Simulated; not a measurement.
A periodic cell of GaN (zinc blende, the less common polytype) whose third vector is tilted, so that it holds one planar fault; atoms relaxed along the normal.

```xyz
20
Lattice="4.5486 0.0000 0.0000 0.0000 3.2163 0.0000 0.0000 1.3401 16.0817" Properties=species:S:1:pos:R:3 pbc="T T T"
Ga     0.0000     0.0000    15.2483
N      1.1371     0.0000     0.8073
Ga     2.2743     1.6082     0.8334
N      3.4114     1.6082    15.2744
Ga     0.0000     0.0000     2.3913
N      1.1371     0.0000     4.0205
Ga     2.2743     1.6082     4.0219
N      3.4114     1.6082     2.4069
Ga     0.0000     0.0000     5.6260
N      1.1371     0.0000     7.2374
Ga     2.2743     1.6082     7.2360
N      3.4114     1.6082     5.6256
Ga     0.0000     0.0000     8.8456
N      1.1371     0.0000    10.4560
Ga     2.2743     1.6082    10.4557
N      3.4114     1.6082     8.8442
Ga     0.0000     0.0000    12.0598
N      1.1371     0.0000    13.6748
Ga     2.2743     1.6082    13.6903
N      3.4114     1.6082    12.0611
```

k-points: Γ-centred 6×8×2 mesh; occupations: Fermi-Dirac, 0.050 eV; spin polarisation not allowed. Scalar-relativistic, no spin-orbit coupling.

Question: By how much is the crystal slipped, and what fault energy does PBE give against the unslipped cell?

Answer: On the {110} plane the upper crystal moved by 5/12 of 1/2<110>, a shift of (0.00, 1.34) Å; the fault energy is 2620 mJ/m² at the held height of the stack.
